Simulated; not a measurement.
## AgI: response to strain

Take AgI in the rock salt structure (space group Fm-3m, No. 225; a model cell, its experimental status unchecked) as the base.

```yaml
crystal:
  lattice:
    - [0.00000, 3.01558, 3.01558]
    - [3.01558, 0.00000, 3.01558]
    - [3.01558, 3.01558, 0.00000]
  atoms:
    - { symbol: Ag, position: [0.50000, 0.50000, 0.50000] }
    - { symbol: I, position: [0.00000, 0.00000, 0.00000] }
```

Cartesian axes are those of the cell as printed.

Strains are applied to the cell and any free atomic positions relax; under biaxial strain the out-of-plane vector relaxes too.

Levels (PAW): PBE-D3(BJ) (420 eV, no spin-orbit coupling); HSE06 (420 eV, scalar-relativistic without spin-orbit coupling); PBE+SOC (420 eV, with spin-orbit coupling).

Band gaps by level, all at the geometries relaxed with PBE-D3(BJ):

```csv
case,PBE-D3(BJ),HSE06,PBE+SOC
base,0.55 eV,1.68 eV,0.31 eV
"biaxial strain +1.12 %, plane normal [001], relaxed out of plane",0.49 eV,1.61 eV,0.30 eV
isotropic strain −0.79 %,0.49 eV,1.60 eV,0.24 eV
isotropic strain +2.02 %,0.72 eV,1.86 eV,0.47 eV
tensor shear ε_yz = +0.30 %,0.55 eV,1.67 eV,0.31 eV
```

Single points use the geometry relaxed with PBE-D3(BJ). HSE06 was sampled on its mesh, a few special points and the semilocal edge points, so its gap is an upper bound. The spin-orbit shifts are approximate. Spin-orbit coupling, missing from the scalar runs, can matter with I. No phonon test of stability was made. The base started in Pnma and relaxed to Fm-3m at this level. This is not the structure that AgI has at room temperature and ambient pressure. The zero or small gap of AgI under isotropic strain −0.79 % can change with the level of theory.
